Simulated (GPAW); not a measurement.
Band structure of AgGaSe2 (I-42d, 8 atoms in the cell).

```xyz
8
Lattice="-2.9513 2.9513 5.3606 2.9513 -2.9513 5.3606 2.9513 2.9513 -5.3606" Properties=species:S:1:pos:R:3 pbc="T T T"
Ga     0.0000     0.0000     5.3606
Ga     2.9513     0.0000     2.6803
Ag     0.0000     0.0000     0.0000
Ag     0.0000     2.9513     2.6803
Se     1.2395     1.4756     6.7007
Se     1.4756    -1.2395     4.0204
Se     1.7117     1.4756     1.3401
Se     1.4756     4.1908    -1.3401
```

Computed with PBE, GPAW PAW datasets PBE (gpaw-data 1.0.1) (plane waves; GPAW 25.7.0).

Settings: mode = pw; ecut = 600 eV; xc = PBE; kpts = 3 3 3; mesh shift (steps) = 0 0 0; occupations.name = fermi-dirac; occupations.width = 0.02 eV; nbands = -8; convergence.forces = 0.001 eV/Å; convergence.bands = -6; symmetry.symmorphic = false; symmetry.tolerance = 0.0005; maxiter = 100; bandpath_npoints = 40.

The starting cell has typed, rounded lattice constants, without a prior relaxation at this level. Its lattice was rescaled by a random factor within 2.5 % of one. The Se positions are unrelaxed too, with forces of 0.97 eV/Å left on them, and the gap depends on these positions, so it isn't the PBE gap of the relaxed crystal.

Problem. Predict the gap along the standard path and the places of the band edges.

Solution. The gap along the path is 0.73 eV, direct at Γ to within 0.01 eV.

Levels in eV from the top of the valence band on the SCF mesh, bands 29 to 36:
```json
[
 {"point": "Γ", "29": "-1.93", "30": "-0.26", "31": "-0.26", "32": "0.00", "33": "0.73", "34": "2.42", "35": "3.10", "36": "4.56"},
 {"point": "X", "29": "-0.85", "30": "-0.85", "31": "-0.53", "32": "-0.53", "33": "2.00", "34": "2.00", "35": "3.57", "36": "3.57"},
 {"point": "Y", "29": "-0.93", "30": "-0.93", "31": "-0.63", "32": "-0.63", "33": "2.27", "34": "2.27", "35": "3.91", "36": "3.91"},
 {"point": "S", "29": "-1.66", "30": "-1.54", "31": "-0.69", "32": "-0.29", "33": "2.63", "34": "3.13", "35": "3.13", "36": "3.90"},
 {"point": "Z", "29": "-1.36", "30": "-1.36", "31": "-0.91", "32": "-0.91", "33": "2.85", "34": "2.85", "35": "2.89", "36": "2.89"},
 {"point": "S1", "29": "-1.66", "30": "-1.54", "31": "-0.69", "32": "-0.29", "33": "2.63", "34": "3.13", "35": "3.13", "36": "3.90"},
 {"point": "N", "29": "-1.59", "30": "-1.55", "31": "-0.77", "32": "-0.41", "33": "2.74", "34": "3.08", "35": "3.92", "36": "4.45"},
 {"point": "P", "29": "-0.95", "30": "-0.95", "31": "-0.71", "32": "-0.71", "33": "2.47", "34": "2.47", "35": "3.14", "36": "3.14"},
 {"point": "Y1", "29": "-0.93", "30": "-0.93", "31": "-0.63", "32": "-0.63", "33": "2.27", "34": "2.27", "35": "3.91", "36": "3.91"}
]
```
